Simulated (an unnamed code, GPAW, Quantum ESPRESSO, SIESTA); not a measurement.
**PbO2 (P1, 6 atoms in the cell) computed with different codes at matched settings**

Self-consistent single point, at a second geometry (atoms moved at random). First geometry:

```
CELL_PARAMETERS angstrom
      4.96000     0.00000     0.00000
      0.00000     4.96000     0.00000
      0.00000     0.00000     3.39000
ATOMIC_POSITIONS crystal
  Pb 0.00000 0.00000 0.00000
  Pb 0.50000 0.50000 0.50000
  O  0.30700 0.30700 0.00000
  O  0.80700 0.19300 0.50000
  O  0.19300 0.80700 0.50000
  O  0.69300 0.69300 0.00000
```

Second geometry:
```
CELL_PARAMETERS angstrom
      4.96000     0.00000     0.00000
      0.00000     4.96000     0.00000
      0.00000     0.00000     3.39000
ATOMIC_POSITIONS crystal
  Pb 0.99867 0.00226 0.00220
  Pb 0.50122 0.49914 0.49255
  O  0.30524 0.30346 0.01546
  O  0.82163 0.20045 0.47903
  O  0.18590 0.79958 0.51472
  O  0.68734 0.69511 0.99604
```

Shared settings, as the unnamed code writes them: kpoints.mp_grid.grid = 5 5 7; scf.occupations.method = gaussian; scf.occupations.width = 0.1 eV. Potentials and cutoffs stand in the table.

```json
[
 {"code": "Quantum ESPRESSO", "model": "PBE, GBRV 1.5 ultrasoft (PBE) pseudopotentials", "ΔF from the first geometry (meV/atom)": "13.9", "pressure (GPa)": "8.64", "largest force (eV/Å)": "1.065", "cutoff": "40 Ry"},
 {"code": "GPAW", "model": "PBE, GPAW PAW datasets PBE (gpaw-data 1.0.1)", "ΔF from the first geometry (meV/atom)": "13.9", "pressure (GPa)": "–", "largest force (eV/Å)": "1.059", "cutoff": "950 eV"},
 {"code": "unnamed code", "model": "PBE, default PAW files", "ΔF from the first geometry (meV/atom)": "14.1", "pressure (GPa)": "8.59", "largest force (eV/Å)": "1.081", "cutoff": "default"},
 {"code": "SIESTA", "model": "GGA PBE, numerical atomic orbitals TZP, PseudoDojo PBE standard norm-conserving potentials (rewritten from UPF to PSML)", "ΔF from the first geometry (meV/atom)": "15.0", "pressure (GPa)": "11.81", "largest force (eV/Å)": "1.156", "cutoff": "grid 400 Ry"}
]
```

Size of the force on each atom (eV/Å): Sizes of forces hide their directions.

| code | Pb1 | Pb2 | O3 | O4 | O5 | O6 |
|---|---|---|---|---|---|---|
| Quantum ESPRESSO | 0.741 | 0.671 | 0.749 | 1.065 | 0.293 | 0.227 |
| GPAW | 0.742 | 0.666 | 0.751 | 1.059 | 0.293 | 0.213 |
| unnamed code | 0.753 | 0.682 | 0.755 | 1.081 | 0.297 | 0.232 |
| SIESTA | 0.837 | 0.780 | 0.876 | 1.156 | 0.344 | 0.207 |

A dash marks a value that a program does not give, or that is left out as unsure.

On the unnamed code's run: spin-orbit coupling is off.

The spread over the programs that give each value: ΔF from the first geometry within 1.1 meV/atom; pressure within 3.22 GPa; largest force within 0.097 eV/Å.

SIESTA uses small atom-centred bases, whose incompleteness enters pressures, forces and empty levels differently from a plane-wave cutoff. The unnamed code's pressure is given at a fixed set of plane waves, as the other plane-wave codes print theirs; with its correction for the finite basis it is 9.17 GPa (the shift of 0.58 GPa shows how far the cutoff is from converged). The pressure of GPAW is left out: its cutoff lies under the one at which its stress was checked. In the pressure, SIESTA (by 3.20) lies more than 1 GPa from the median of the plane-wave programs. In the force vectors, SIESTA (by 0.139) lies more than 0.08 eV/Å from the median of the plane-wave programs.

The starting cell has typed, rounded lattice constants, without a prior relaxation at this level. For this run, on top of that: atoms moved at random.

Left out of this page: CP2K (unsound by tests on forces, stress, charge or solver warnings).

Keys are those of the unnamed code.
